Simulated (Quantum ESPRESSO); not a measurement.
Quantum ESPRESSO is run on the (001) slab of Fe (cut from a parent of space group no. 229; 4 atoms in the cell), and the run fails. The aim is a self-consistent single point with DFT, PBEsol, plane waves, PSlibrary ultrasoft (PBE) pseudopotentials.

Cell that was meant: a = 2.9183 Å, b = 2.9183 Å, c = 16.2945 Å, α = 90.00°, β = 90.00°, γ = 90.00°.

Part of the input:

```fortran
   smearing = 'marzari-vanderbilt',
   degauss = 0.0073499,
   nspin = 2,
   input_dft = 'pbesol',
/
&ELECTRONS
   conv_thr = 1.0d-10,
```

Output, abridged:

```
     file Fe.pbe-n-rrkjus_psl.1.0.0.UPF: wavefunction(s)  3D renormalized

 %%%%%%%%%%%%%%%%%%%%%%%%%%%%%%%%%%%%%%%%%%%%%%%%%%%%%%%%%%%%%%%%%%%%%%%%%%%%%%
     Error in routine iosys (1):
     some starting_magnetization MUST be set
 %%%%%%%%%%%%%%%%%%%%%%%%%%%%%%%%%%%%%%%%%%%%%%%%%%%%%%%%%%%%%%%%%%%%%%%%%%%%%%

     stopping ...
```

**Question.** Read the log: what does the program object to, and what is the fix?

**Answer.** The fault is a spin-polarised run without starting moments; here the program stops on it instead of giving results. To fix it, give starting moments. The program stopped before any SCF iteration.

The sound input it was made from differs as follows (other fixes are possible):
```diff
+   starting_magnetization(1) = 0.500,
```

With that input, the run converged in 55 iterations, but on a state with weak moments in the inner layers (1.22 μB per atom, against 2.76 μB at the faces). This is probably not the ferromagnetic ground state, so other starting moments should be tried before its energy or forces are used.

On the sound input: the starting cell comes from a database of computed structures (which also holds hypothetical and non-ambient phases and stackings), without a prior relaxation at this level. The slab is cut from that crystal, and its faces are unrelaxed. Its lattice was rescaled in the plane by a random factor within 2.5 % of one. The magnetic order is the one reached from the typed start; others were not searched systematically. Without a gap this mesh is coarse (it stands for a supercell whose shortest in-plane vector is 18 Å).
